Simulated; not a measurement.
A structure of (Si)13/(ZnS)3 zinc blende (110) superlattice on Si off equilibrium:

```
CELL_PARAMETERS angstrom
      3.86904     0.00000     0.00000
      0.00000     5.46735     0.00000
      0.00000     0.00000    30.91626
ATOMIC_POSITIONS crystal
  Si 0.00000 0.00000 0.00000
  Si 0.50000 0.25000 0.00000
  Si 0.50000 0.50000 0.06257
  Si 0.00000 0.75000 0.06257
  Si 0.00000 0.00000 0.12515
  Si 0.50000 0.25000 0.12515
  Si 0.50000 0.50000 0.18772
  Si 0.00000 0.75000 0.18772
  Si 0.00000 0.00000 0.25029
  Si 0.50000 0.25000 0.25029
  Si 0.50000 0.50000 0.31286
  Si 0.00000 0.75000 0.31286
  Si 0.00000 0.00000 0.37544
  Si 0.50000 0.25000 0.37544
  Si 0.50000 0.50000 0.43801
  Si 0.00000 0.75000 0.43801
  Si 0.00000 0.00000 0.50058
  Si 0.50000 0.25000 0.50058
  Si 0.50000 0.50000 0.56316
  Si 0.00000 0.75000 0.56316
  Si 0.00000 0.00000 0.62573
  Si 0.50000 0.25000 0.62573
  Si 0.50000 0.50000 0.68830
  Si 0.00000 0.75000 0.68830
  Si 0.00000 0.00000 0.75088
  Si 0.50000 0.25000 0.75088
  Zn 0.50000 0.50000 0.81325
  S  0.00000 0.75000 0.81325
  Zn 0.00000 0.00000 0.87544
  S  0.50000 0.25000 0.87544
  Zn 0.50000 0.50000 0.93762
  S  0.00000 0.75000 0.93762
```

The numbers are results of PBE (plane waves to 420 eV, PAW), not measurements. No spin–orbit coupling. Its k-point mesh 6×5×1, Fermi–Dirac width 0.01 eV.

Problem. What forces act on the atoms (eV/Å, in the order given), and what is the pressure?

Solution. 
```json
[
 {"atom": "Si1", "Fx": "0.000", "Fy": "-0.117", "Fz": "0.038"},
 {"atom": "Si2", "Fx": "0.000", "Fy": "-0.189", "Fz": "-0.262"},
 {"atom": "Si3", "Fx": "0.000", "Fy": "-0.269", "Fz": "0.207"},
 {"atom": "Si4", "Fx": "0.000", "Fy": "-0.317", "Fz": "-0.301"},
 {"atom": "Si5", "Fx": "0.000", "Fy": "0.135", "Fz": "-0.003"},
 {"atom": "Si6", "Fx": "0.000", "Fy": "0.081", "Fz": "0.000"},
 {"atom": "Si7", "Fx": "0.000", "Fy": "-0.052", "Fz": "0.027"},
 {"atom": "Si8", "Fx": "0.000", "Fy": "-0.074", "Fz": "-0.024"},
 {"atom": "Si9", "Fx": "0.000", "Fy": "0.038", "Fz": "-0.010"},
 {"atom": "Si10", "Fx": "0.000", "Fy": "0.025", "Fz": "0.010"},
 {"atom": "Si11", "Fx": "0.000", "Fy": "-0.016", "Fz": "0.004"},
 {"atom": "Si12", "Fx": "0.000", "Fy": "-0.025", "Fz": "-0.004"},
 {"atom": "Si13", "Fx": "0.000", "Fy": "0.021", "Fz": "0.000"},
 {"atom": "Si14", "Fx": "0.000", "Fy": "0.011", "Fz": "0.000"},
 {"atom": "Si15", "Fx": "0.000", "Fy": "-0.016", "Fz": "-0.004"},
 {"atom": "Si16", "Fx": "0.000", "Fy": "-0.025", "Fz": "0.004"},
 {"atom": "Si17", "Fx": "0.000", "Fy": "0.038", "Fz": "0.010"},
 {"atom": "Si18", "Fx": "0.000", "Fy": "0.025", "Fz": "-0.010"},
 {"atom": "Si19", "Fx": "0.000", "Fy": "-0.052", "Fz": "-0.027"},
 {"atom": "Si20", "Fx": "0.000", "Fy": "-0.074", "Fz": "0.024"},
 {"atom": "Si21", "Fx": "0.000", "Fy": "0.135", "Fz": "0.003"},
 {"atom": "Si22", "Fx": "0.000", "Fy": "0.081", "Fz": "0.000"},
 {"atom": "Si23", "Fx": "0.000", "Fy": "-0.269", "Fz": "-0.207"},
 {"atom": "Si24", "Fx": "0.000", "Fy": "-0.317", "Fz": "0.301"},
 {"atom": "Si25", "Fx": "0.000", "Fy": "-0.117", "Fz": "-0.038"},
 {"atom": "Si26", "Fx": "0.000", "Fy": "-0.189", "Fz": "0.262"},
 {"atom": "Zn27", "Fx": "0.000", "Fy": "-0.391", "Fz": "-0.275"},
 {"atom": "S28", "Fx": "0.000", "Fy": "0.864", "Fz": "-0.306"},
 {"atom": "Zn29", "Fx": "0.000", "Fy": "0.370", "Fz": "0.000"},
 {"atom": "S30", "Fx": "0.000", "Fy": "0.213", "Fz": "0.000"},
 {"atom": "Zn31", "Fx": "0.000", "Fy": "-0.391", "Fz": "0.275"},
 {"atom": "S32", "Fx": "0.000", "Fy": "0.864", "Fz": "0.306"}
]
```

Pressure: 0.03 GPa.
